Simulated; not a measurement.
MoP: point defects

Take a 20-atom supercell of MoP (space group P-6m2, No. 187; a = 3.2409 Å, c = 3.1954 Å) at its relaxed geometry as the base.

One neutral defect a cell, atoms relaxed at fixed cell.

Method: PBE, PAW, cutoff 420 eV, no spin-orbit coupling, earlier PAW set.

```csv
case,pressure,largest displacement of a host atom from its site in the perfect cell,energy gained by relaxation
perfect supercell,0.0 GPa,–,–
"Si on a P site, symmetric start",1.0 GPa,0.03 Å,0.06 eV
Li interstitial (started 2.03 Å from the nearest host atom),5.8 GPa,0.15 Å,–
"P vacancy, symmetric start",-3.8 GPa,0.08 Å,0.17 eV
"N on a P site, symmetric start",-6.2 GPa,0.11 Å,0.43 eV
"S on a P site, symmetric start",0.0 GPa,0.01 Å,0.00 eV
```

In so small a cell the defect repeats every few ångströms: this is an ordered compound, not a dilute defect. Defects with a symmetric start kept the site's symmetry and may sit on a saddle; the others started slightly shaken. The final runs are not spin-polarised. An odd electron count without spin: Mo10SiP9, MoP, LiMo10P10, Mo10P9 and Mo10P9S.
